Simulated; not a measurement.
Worked example: zone-centre phonon calculation of SrCuTeF (P4/nmm, 8 atoms in the cell).

Computed with LDA (PW92), default PAW files made with PBE (plane waves).

```
CELL_PARAMETERS angstrom
      4.26354     0.00000     0.00000
      0.00000     4.26354     0.00000
      0.00000     0.00000     9.19388
ATOMIC_POSITIONS crystal
  Sr 0.00000 0.50000 0.85253
  Sr 0.50000 0.00000 0.14747
  Cu 0.50000 0.50000 0.50000
  Cu 0.00000 0.00000 0.50000
  Te 0.00000 0.50000 0.32626
  Te 0.50000 0.00000 0.67374
  F  0.50000 0.50000 0.00000
  F  0.00000 0.00000 0.00000
```

Reference input (self-consistent single point, DFT, LDA (PW92), plane waves, default PAW files made with PBE): basis.ecutwfc = 420 eV; kpoints.mp_grid.grid = 6 6 3; hamiltonian.xc = lda; hamiltonian.pseudopotentials = {kind: paw} (the program's default PAW files); scf.occupations.method = fermi_dirac; scf.occupations.width = 0.02 eV. This run's input differs from it in these lines:

Input:
```diff
@@ -22,7 +22,7 @@
 scf:
-  occupations: { method: fermi_dirac, width: 0.02 }
-output:
-  forces: true
-  eigenvalues: true
-  stress: true
+  occupations: { method: fixed }
+phonons:
+  method: dfpt
+  dielectric: true
+  rigid_motions: translations
```

Output, abridged:

```
SCF iter   1: F=—  HF=-35251.851575 eV  |F-HF|=—  |Δ(HF+E_count)|=         —  Δρ=1.32e-2  dr2=1.84e-1  ethr=1.77e-3  ⟨swp⟩=5.7  Hψ=9066  notcnv=0  defer=318
all-band conjugate gradients solve this SCF's bands
preconditioner: auto → Resta (q_TF=auto, 2.521 Å⁻¹)
SCF iter   2: F=—  HF=-35251.816618 eV  |F-HF|=—  |Δ(HF+E_count)|=   3.50e-2  Δρ=6.30e-3  dr2=4.62e-2  ethr=1.77e-4  ⟨swp⟩=2.3  Hψ=4338  notcnv=0  defer=347
   [... lines left out ...]
SCF iter   9: F=—  HF=-35251.804822 eV  |F-HF|=—  |Δ(HF+E_count)|=   1.75e-8  Δρ=1.76e-6  dr2=6.26e-9  ethr=1.46e-10  ⟨swp⟩=2.0  Hψ=2814  notcnv=0  defer=242
SCF iter  10: F=—  HF=-35251.804822 eV  |F-HF|=—  |Δ(HF+E_count)|=  5.82e-10  Δρ=1.60e-6  dr2=2.95e-9  ethr=6.02e-12  ⟨swp⟩=2.0  Hψ=4063  notcnv=0  defer=242
SCF iter  11: F=—  HF=-35251.804822 eV  |F-HF|=—  |Δ(HF+E_count)|=  5.82e-11  Δρ=2.99e-7  dr2=1.49e-10  ethr=2.84e-12  ⟨swp⟩=2.0  Hψ=2881  notcnv=0  defer=242
SCF iter  12: F=-35251.804822 eV  HF=-35251.804822 eV  |F-HF|=1.46e-11  |Δ(HF+E_count)|=  4.37e-11  Δρ=9.38e-8  dr2=1.10e-11  ethr=1.00e-12  ⟨swp⟩=18.4  Hψ=19205  notcnv=0
SCF 1 converged in 12 iterations: F = -35251.804822 eV  dr2 = 1.10e-11
DFPT response loops at Γ: preconditioner auto → Resta (q_TF=auto, 2.521 Å⁻¹)  ε∞=6.6 (no band partly filled) …
── the response to a field inside a basis, on 12×12×6 k-points: an SCF that follows is theirs, and a resumed run solves both again ──
Crystal: 8 atoms, lattice volume = 167.124 Å³
Bands: 53, of which v1, the nominal top of the filled ones, is band 52 counted from 1 (51 counted from 0)
k-points: 63 of 864
Initial density: handed on by an earlier stage of this run
Initial wavefunctions: pseudopotential atomic-orbital guess (no wavefunctions were taken with the density)
Eigensolver: Dense (63 Hₖ)
   [... lines left out ...]
WARN: field response: inside a basis, on 12×12×6 points, no mesh in reach settles it …
WARN: field response: ε∞ stands inside a basis, on 12×12×6 points …
Free energy (F): -35251.804822 eV
Fermi energy:    9.908042 eV
   [... lines left out ...]
        -32.97      2             0.0000
         64.26      1             0.0961
         64.77      1             0.0167
   [... 14 lines left out ...]
  optical modes at Γ + LO–TO along q̂ = [0.0000, 0.0000, 1.0000]:
      ω (cm⁻¹)  modes    IR ((D/Å)²/amu)
        -32.97      2             0.0000
         64.26      2             0.1922
         81.29      1             0.2367
   [... 11 lines left out ...]
```

The run's two self-consistent calculations took 19 iterations in all.

Summary of the result:
| Property | Value |
|---|---|
| Free energy E − TS (on the zero of these files) | -35251.8048 eV |
| Top of the valence band (on the code's own zero) | 9.91 eV |
| Gap on the k-point mesh | 1.39 eV |
| Zone-centre frequencies (cm⁻¹; negative means imaginary) | -33, -33, 0, 0, 0, 64, 64, 69, 94, 99, 99, 105, 105, 120, 121, 124, 124, 147, 181, 181, 190, 236, 237, 237 |
| ε∞ on 12×12×6 k-points, which may be far from converged in small-gap cells (xx, yy, zz) | 7.84, 7.84, 5.12 |
| Born charges at this mesh (mean of the diagonal, e) | Sr 2.95, Sr 2.95, Cu 0.87, Cu 0.87, Te -2.01, Te -2.01, F -1.82, F -1.82 |

The starting cell comes from a database of computed structures (which also holds hypothetical and non-ambient phases and stackings), without a prior relaxation at this level. Forces on the atoms reach 0.31 eV/Å and the pressure is -5.3 GPa (a stretched cell), so the frequencies aren't those of the relaxed crystal, and the imaginary pair doesn't show that the relaxed crystal is unstable. Its lattice was rescaled by up to half a per cent. Spin-orbit coupling is off. The frequencies listed for the zone centre hold no LO-TO term.

Cost on one core of a shared machine: roughly 10 min.
